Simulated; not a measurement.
Start of a relaxation of CdGe(As,P)2 alloy cell Cd4AsGe4P7 (chalcopyrite start), prepared with a machine-learned potential:

```xyz
16
Lattice="5.8467 0.0000 0.0000 0.0000 5.8481 -0.0012 0.0000 -0.0023 11.0531" Properties=species:S:1:pos:R:3 pbc="T T T"
Cd    -0.0031    -0.0036     0.0084
Cd     2.8814     2.8815     5.4765
Cd    -0.0031     2.9271     2.7542
Cd     2.8814     0.0397     8.3392
Ge     0.0425     0.0477     5.4739
Ge     2.9254     2.9235     0.0087
Ge     2.9254     0.0000     2.7540
Ge     0.0425     2.8735     8.3418
P      1.2766     1.4606     6.9079
P      4.1872     4.3858     1.3807
P      4.3809     1.6501     9.7016
P      1.4741     4.5772     4.1158
P      1.6595     1.4617     1.3813
As     4.5542     4.3847     6.9073
P      4.3809     1.2711     4.1142
P      1.4741     4.1921     9.6987
```

Method: PBE (plane waves to 420 eV, PAW). No spin–orbit coupling. Its k-point mesh 4×4×2, Fermi–Dirac width 0.01 eV.

Held fixed: nothing of the cell; free forces relaxed under 0.03 eV/Å.

**Question.** What does it relax into, and how much energy is released?

**Answer.** The energy falls by 0.024 eV, and the end has space group P2, which the start had and the run cannot lower.

```xyz
16
Lattice="5.8207 0.0000 0.0000 0.0000 5.8435 -0.0125 0.0000 -0.0236 11.0319" Properties=species:S:1:pos:R:3 pbc="T T T"
Cd     0.0118    -0.0120     0.0144
Cd     2.8548     2.8739     5.4497
Cd     0.0118     2.9279     2.7373
Cd     2.8548     0.0183     8.3339
Ge     0.0149     0.0227     5.4809
Ge     2.9291     2.9191     0.0093
Ge     2.9291    -0.0032     2.7424
Ge     0.0149     2.8695     8.3028
P      1.2740     1.4461     6.8918
P      4.1952     4.3797     1.3696
P      4.3762     1.6074     9.6807
P      1.4616     4.5864     4.0991
P      1.6564     1.4579     1.3759
As     4.5017     4.3679     6.8856
P      4.3762     1.2849     4.1029
P      1.4616     4.1494     9.6720
```
